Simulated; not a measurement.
Start from V$_{3}$Si in the A15 (Cr3Si type) structure (space group Pm-3n, No. 223; a = 4.7012 Å). Axes: x, y, z lie along the cube axes.

Calculations: PBE (PAW; 420 eV plane waves; no SOC).

Before the change:

```
Property           Result
---------------  --------
Volume per atom  12.99 Å³
Pressure          0.0 GPa
```

One thing is altered: biaxial strain −4.65 %, plane normal [001], relaxed out of plane (Cartesian); in-plane vectors clamped, the third vector and the atoms free.

What does the calculation give for the volume per atom, pressure and energy relative to the base after the change?

The volume per atom falls by 0.674 Å³ (12.99 Å³ → 12.31 Å³); the pressure (mean of the normal stresses, compression positive) goes from zero to 12.4 GPa; the energy rises by 58 meV/atom.

Without a gap, meshes like the base's 10×10×10 leave anisotropic stresses uncertain by several tenths of a GPa, and small strain energies with them. Stability against distortions was not tested. Seeded moments were not kept for the base. All final runs are without spin polarisation.
